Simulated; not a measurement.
Starting geometry of a relaxation of a model of amorphous Si35O70 on silicon (001), as a machine-learned potential (CHGNet) left it. It is a model cell: composition and starting density were chosen by hand.

```yaml
crystal:
  lattice:
    - [10.94000, 0.00000, 0.00000]
    - [0.00000, 10.94000, 0.00000]
    - [0.00000, 0.00000, 28.45909]
  atoms:
    - { symbol: Si, position: [0.12775, 0.37861, 0.00913] }
    - { symbol: Si, position: [0.49117, 0.04552, 0.98568] }
    - { symbol: Si, position: [0.11851, 0.86938, 0.00553] }
    - { symbol: Si, position: [0.41801, 0.65601, 0.01107] }
    - { symbol: Si, position: [0.63381, 0.36811, 0.01124] }
    - { symbol: Si, position: [0.86294, 0.09315, 0.01524] }
    - { symbol: Si, position: [0.62495, 0.86274, 0.02241] }
    - { symbol: Si, position: [0.82360, 0.58760, 0.00403] }
    - { symbol: Si, position: [0.00912, 0.99555, 0.05975] }
    - { symbol: Si, position: [0.24662, 0.24987, 0.05877] }
    - { symbol: Si, position: [0.99389, 0.50240, 0.05291] }
    - { symbol: Si, position: [0.25058, 0.74569, 0.05262] }
    - { symbol: Si, position: [0.49982, 0.00109, 0.06555] }
    - { symbol: Si, position: [0.75460, 0.24128, 0.05890] }
    - { symbol: Si, position: [0.50004, 0.49376, 0.05636] }
    - { symbol: Si, position: [0.75967, 0.73626, 0.06112] }
    - { symbol: Si, position: [0.12608, 0.12670, 0.10708] }
    - { symbol: Si, position: [0.37327, 0.37371, 0.10524] }
    - { symbol: Si, position: [0.12356, 0.62499, 0.10234] }
    - { symbol: Si, position: [0.36721, 0.87020, 0.10570] }
    - { symbol: Si, position: [0.62943, 0.12618, 0.10931] }
    - { symbol: Si, position: [0.87936, 0.37453, 0.10444] }
    - { symbol: Si, position: [0.62529, 0.61790, 0.10714] }
    - { symbol: Si, position: [0.88164, 0.87123, 0.10695] }
    - { symbol: Si, position: [0.99991, 0.25183, 0.15424] }
    - { symbol: Si, position: [0.25008, 0.99977, 0.15483] }
    - { symbol: Si, position: [0.00480, 0.74821, 0.15446] }
    - { symbol: Si, position: [0.24762, 0.50136, 0.15224] }
    - { symbol: Si, position: [0.49907, 0.25049, 0.15504] }
    - { symbol: Si, position: [0.75373, 0.99831, 0.15546] }
    - { symbol: Si, position: [0.49839, 0.74900, 0.15350] }
    - { symbol: Si, position: [0.75220, 0.49638, 0.15447] }
    - { symbol: Si, position: [0.12320, 0.37820, 0.20181] }
    - { symbol: Si, position: [0.37503, 0.12526, 0.20326] }
    - { symbol: Si, position: [0.12565, 0.87706, 0.20335] }
    - { symbol: Si, position: [0.37098, 0.62739, 0.20113] }
    - { symbol: Si, position: [0.62416, 0.37472, 0.20287] }
    - { symbol: Si, position: [0.87512, 0.12815, 0.20319] }
    - { symbol: Si, position: [0.62326, 0.87625, 0.20221] }
    - { symbol: Si, position: [0.87535, 0.62652, 0.20205] }
    - { symbol: Si, position: [0.00229, 0.00678, 0.25106] }
    - { symbol: Si, position: [0.24676, 0.25194, 0.24968] }
    - { symbol: Si, position: [0.99933, 0.50480, 0.25088] }
    - { symbol: Si, position: [0.25072, 0.75403, 0.25187] }
    - { symbol: Si, position: [0.50172, 0.00232, 0.25230] }
    - { symbol: Si, position: [0.74753, 0.25078, 0.25245] }
    - { symbol: Si, position: [0.49625, 0.50331, 0.24856] }
    - { symbol: Si, position: [0.75020, 0.75531, 0.24971] }
    - { symbol: Si, position: [0.12537, 0.13134, 0.30015] }
    - { symbol: Si, position: [0.36599, 0.38294, 0.29611] }
    - { symbol: Si, position: [0.12071, 0.63371, 0.29965] }
    - { symbol: Si, position: [0.37732, 0.87979, 0.30129] }
    - { symbol: Si, position: [0.62303, 0.12671, 0.30270] }
    - { symbol: Si, position: [0.87057, 0.38302, 0.29873] }
    - { symbol: Si, position: [0.61882, 0.63150, 0.29593] }
    - { symbol: Si, position: [0.87295, 0.88819, 0.29818] }
    - { symbol: Si, position: [0.99797, 0.26529, 0.34720] }
    - { symbol: Si, position: [0.25102, 0.00427, 0.34959] }
    - { symbol: Si, position: [0.99619, 0.76877, 0.34674] }
    - { symbol: Si, position: [0.24536, 0.50620, 0.34704] }
    - { symbol: Si, position: [0.48260, 0.25727, 0.34364] }
    - { symbol: Si, position: [0.75737, 0.00200, 0.35351] }
    - { symbol: Si, position: [0.50349, 0.75446, 0.34887] }
    - { symbol: Si, position: [0.74539, 0.51425, 0.34416] }
    - { symbol: Si, position: [0.11600, 0.39191, 0.39737] }
    - { symbol: Si, position: [0.35957, 0.14597, 0.39661] }
    - { symbol: Si, position: [0.11773, 0.89442, 0.40001] }
    - { symbol: Si, position: [0.35534, 0.64500, 0.39519] }
    - { symbol: Si, position: [0.58852, 0.41066, 0.38414] }
    - { symbol: Si, position: [0.89291, 0.13488, 0.39908] }
    - { symbol: Si, position: [0.68221, 0.82261, 0.39195] }
    - { symbol: Si, position: [0.84858, 0.66173, 0.39019] }
    - { symbol: Si, position: [0.05504, 0.07237, 0.44899] }
    - { symbol: Si, position: [0.21056, 0.24198, 0.44490] }
    - { symbol: Si, position: [0.01619, 0.55537, 0.43796] }
    - { symbol: Si, position: [0.21646, 0.72261, 0.51814] }
    - { symbol: Si, position: [0.18072, 0.71346, 0.43883] }
    - { symbol: Si, position: [0.76040, 0.24270, 0.44723] }
    - { symbol: Si, position: [0.49774, 0.54732, 0.44135] }
    - { symbol: Si, position: [0.62687, 0.80313, 0.47106] }
    - { symbol: Si, position: [0.73043, 0.42225, 0.79823] }
    - { symbol: Si, position: [0.33076, 0.92560, 0.58320] }
    - { symbol: Si, position: [0.56804, 0.77551, 0.83745] }
    - { symbol: Si, position: [0.20675, 0.41345, 0.71642] }
    - { symbol: Si, position: [0.53803, 0.22229, 0.81752] }
    - { symbol: Si, position: [0.03153, 0.06401, 0.71111] }
    - { symbol: Si, position: [0.54172, 0.29427, 0.65953] }
    - { symbol: Si, position: [0.71739, 0.04636, 0.51901] }
    - { symbol: Si, position: [0.76652, 0.05098, 0.73522] }
    - { symbol: Si, position: [0.61929, 0.21370, 0.91674] }
    - { symbol: Si, position: [0.27839, 0.93314, 0.73192] }
    - { symbol: Si, position: [0.37254, 0.37531, 0.52293] }
    - { symbol: Si, position: [0.84140, 0.22483, 0.85920] }
    - { symbol: Si, position: [0.77969, 0.27035, 0.71100] }
    - { symbol: Si, position: [0.80082, 0.55602, 0.70161] }
    - { symbol: Si, position: [0.07266, 0.99445, 0.60846] }
    - { symbol: Si, position: [0.73774, 0.97588, 0.88531] }
    - { symbol: Si, position: [0.27945, 0.53415, 0.93302] }
    - { symbol: Si, position: [0.98815, 0.13493, 0.52351] }
    - { symbol: Si, position: [0.90617, 0.40034, 0.52017] }
    - { symbol: Si, position: [0.25387, 0.03284, 0.93005] }
    - { symbol: Si, position: [0.36766, 0.19644, 0.73768] }
    - { symbol: Si, position: [0.35009, 0.44816, 0.86180] }
    - { symbol: Si, position: [0.96236, 0.76366, 0.56376] }
    - { symbol: Si, position: [0.92262, 0.76990, 0.92982] }
    - { symbol: Si, position: [0.08497, 0.68586, 0.87800] }
    - { symbol: Si, position: [0.13181, 0.48147, 0.80497] }
    - { symbol: Si, position: [0.00920, 0.42738, 0.69006] }
    - { symbol: Si, position: [0.01934, 0.20147, 0.93587] }
    - { symbol: Si, position: [0.41823, 0.76633, 0.66013] }
    - { symbol: Si, position: [0.86416, 0.53035, 0.61583] }
    - { symbol: Si, position: [0.49124, 0.14917, 0.56989] }
    - { symbol: Si, position: [0.64098, 0.78587, 0.72875] }
    - { symbol: Si, position: [0.29411, 0.86902, 0.84220] }
    - { symbol: Si, position: [0.37091, 0.49020, 0.62664] }
    - { symbol: O, position: [0.42270, 0.79887, 0.85183] }
    - { symbol: O, position: [0.70871, 0.90421, 0.50361] }
    - { symbol: O, position: [0.59103, 0.35675, 0.80321] }
    - { symbol: O, position: [0.40211, 0.20435, 0.79379] }
    - { symbol: O, position: [0.80348, 0.34922, 0.48378] }
    - { symbol: O, position: [0.56871, 0.77856, 0.77898] }
    - { symbol: O, position: [0.85365, 0.07876, 0.53864] }
    - { symbol: O, position: [0.37791, 0.63846, 0.63468] }
    - { symbol: O, position: [0.65852, 0.06600, 0.92238] }
    - { symbol: O, position: [0.37794, 0.05568, 0.56261] }
    - { symbol: O, position: [0.23200, 0.44525, 0.97541] }
    - { symbol: O, position: [0.91691, 0.11197, 0.95970] }
    - { symbol: O, position: [0.83027, 0.88196, 0.91095] }
    - { symbol: O, position: [0.43477, 0.86704, 0.61806] }
    - { symbol: O, position: [0.28582, 0.98975, 0.87620] }
    - { symbol: O, position: [0.90736, 0.99699, 0.73095] }
    - { symbol: O, position: [0.83694, 0.44749, 0.56766] }
    - { symbol: O, position: [0.92203, 0.30242, 0.69546] }
    - { symbol: O, position: [0.61953, 0.07864, 0.56070] }
    - { symbol: O, position: [0.29519, 0.90912, 0.78749] }
    - { symbol: O, position: [0.99879, 0.47344, 0.63451] }
    - { symbol: O, position: [0.20774, 0.92121, 0.96259] }
    - { symbol: O, position: [0.57853, 0.28192, 0.96464] }
    - { symbol: O, position: [0.08390, 0.08330, 0.56287] }
    - { symbol: O, position: [0.54859, 0.74889, 0.68587] }
    - { symbol: O, position: [0.17212, 0.78826, 0.85138] }
    - { symbol: O, position: [0.39176, 0.61312, 0.95667] }
    - { symbol: O, position: [0.23693, 0.26254, 0.72776] }
    - { symbol: O, position: [0.73292, 0.47208, 0.99063] }
    - { symbol: O, position: [0.05392, 0.57718, 0.84002] }
    - { symbol: O, position: [0.68447, 0.92683, 0.72055] }
    - { symbol: O, position: [0.51436, 0.21759, 0.87495] }
    - { symbol: O, position: [0.17010, 0.63113, 0.92059] }
    - { symbol: O, position: [0.09878, 0.70409, 0.55465] }
    - { symbol: O, position: [0.25656, 0.30723, 0.49818] }
    - { symbol: O, position: [0.98595, 0.50689, 0.49402] }
    - { symbol: O, position: [0.68926, 0.28596, 0.66431] }
    - { symbol: O, position: [0.74871, 0.68257, 0.72555] }
    - { symbol: O, position: [0.50479, 0.43006, 0.63990] }
    - { symbol: O, position: [0.32313, 0.81734, 0.70002] }
    - { symbol: O, position: [0.68471, 0.13506, 0.47507] }
    - { symbol: O, position: [0.81266, 0.07693, 0.85250] }
    - { symbol: O, position: [0.29987, 0.83740, 0.53926] }
    - { symbol: O, position: [0.49151, 0.18798, 0.62486] }
    - { symbol: O, position: [0.00117, 0.81599, 0.97562] }
    - { symbol: O, position: [0.27124, 0.43559, 0.66285] }
    - { symbol: O, position: [0.37403, 0.09390, 0.95447] }
    - { symbol: O, position: [0.21242, 0.94541, 0.61752] }
    - { symbol: O, position: [0.21731, 0.39427, 0.84206] }
    - { symbol: O, position: [0.03246, 0.31924, 0.96932] }
    - { symbol: O, position: [0.43705, 0.46982, 0.48764] }
    - { symbol: O, position: [0.47544, 0.26788, 0.70947] }
    - { symbol: O, position: [0.52235, 0.76095, 0.00182] }
    - { symbol: O, position: [0.65826, 0.30864, 0.41601] }
    - { symbol: O, position: [0.73962, 0.42257, 0.73611] }
    - { symbol: O, position: [0.98095, 0.88054, 0.59944] }
    - { symbol: O, position: [0.14980, 0.13674, 0.92617] }
    - { symbol: O, position: [0.02294, 0.06995, 0.65341] }
    - { symbol: O, position: [0.97585, 0.23972, 0.88246] }
    - { symbol: O, position: [0.88351, 0.66904, 0.59569] }
    - { symbol: O, position: [0.99290, 0.28242, 0.53287] }
    - { symbol: O, position: [0.33845, 0.45104, 0.57235] }
    - { symbol: O, position: [0.13592, 0.95800, 0.72132] }
    - { symbol: O, position: [0.94327, 0.53978, 0.72214] }
    - { symbol: O, position: [0.74303, 0.28004, 0.89718] }
    - { symbol: O, position: [0.82701, 0.30304, 0.81092] }
    - { symbol: O, position: [0.47431, 0.27026, 0.53798] }
    - { symbol: O, position: [0.84318, 0.65656, 0.95234] }
    - { symbol: O, position: [0.36145, 0.05419, 0.71934] }
    - { symbol: O, position: [0.63793, 0.90616, 0.85267] }
```

All values below come from PBE, scalar-relativistic without spin-orbit coupling (plane waves to 420 eV, PAW). Sampling: the zone centre alone; Fermi-Dirac width 0.05 eV; no spin polarisation. One k-point is coarse where levels lie close to the Fermi energy, as here: forces can move by some tenths of an eV/Å on a denser mesh. The cell may change along c alone.

Neighbours within Si-Si 2.60 Å, Si-O 1.94 Å, O-O 1.58 Å count as bonded. Two cations that share two anions don't count as bonded, nor two that share one unless they lie closer than Si-Si 2.38 Å.

Problem. What does the relaxation do?

Solution. The energy falls by 49 meV/atom in 45 steps, and the largest force component goes from 2.00 to 0.026 eV/Å. Self-consistency was reached. The volume changes by -2.3 %, to 3327.3 Å³ (the energy change holds a step of up to some meV/atom where a fresh plane-wave basis is taken at the new cell). Stress components of up to 2.0 GPa stay. Mean coordination at one set of cut-offs (Si counts both Si and O neighbours; crystal and film together): Si 3.82 to 3.84, O 2.01 to 2.00. A later run seeded with moments kept them and lay lower, so this end isn't the lowest state found.

Problem. Which 12 atoms move most, and how (Å, apart from the cell's own change and a common shift)?

Solution. 
```
atom      dx     dy     dz
-----  -----  -----  -----
O164    1.64   1.73  -0.82
Si103   1.43   1.01  -0.05
Si71   -1.28   1.10   0.11
Si107   1.15   0.69  -0.50
Si13   -0.85   0.79  -0.02
O145    0.69   0.29  -0.75
O148    0.02  -0.89  -0.55
O147    0.65  -0.60  -0.25
O142   -0.76   0.48   0.10
O119    0.49  -0.71  -0.14
Si85    0.55  -0.61  -0.30
O149    0.41  -0.43   0.62
```
